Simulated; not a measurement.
Spinel HgCr2O4, treated with BLYP (PAW).

Run with plane-wave cutoff 520 eV, 8×8×8 k mesh, Fermi–Dirac smearing 0.01 eV, spin-polarised with parallel moments, scalar-relativistic PAW data made under PBE.

Energies at three volumes about the minimum:

```tsv
V (Å³/atom)	E − E_lowest (meV/atom)
12.217	2.39
12.466	0.00
12.715	2.17
```

Q: Fit a parabola by hand: where is the minimum, and what is the bulk modulus?

A: Slopes: (0.00 − 2.39)/(12.466 − 12.217) = -9.598 and (2.17 − 0.00)/(12.715 − 12.466) = 8.715 meV/Å³. Curvature E″ = 2 × (8.715 − (-9.598))/(12.715 − 12.217) = 73.546 meV/Å⁶. From the middle of the first interval, the slope vanishes at V0 = 12.3415 − (-9.598)/73.546 = 12.472 Å³/atom. B = V0 E″ = 12.472 × 73.546 meV/Å³ × 0.1602 GPa per meV/Å³ = 147 GPa. The full Birch–Murnaghan fit to all volumes gives V0 = 12.467 Å³/atom and B0 = 146 GPa.

Note: the magnetic order was assumed, not searched for or taken from measurement; the volume lies 8 % above that of the published cell; functionals without U or exact exchange can leave correlated insulators metallic, so the missing gap need not be real.
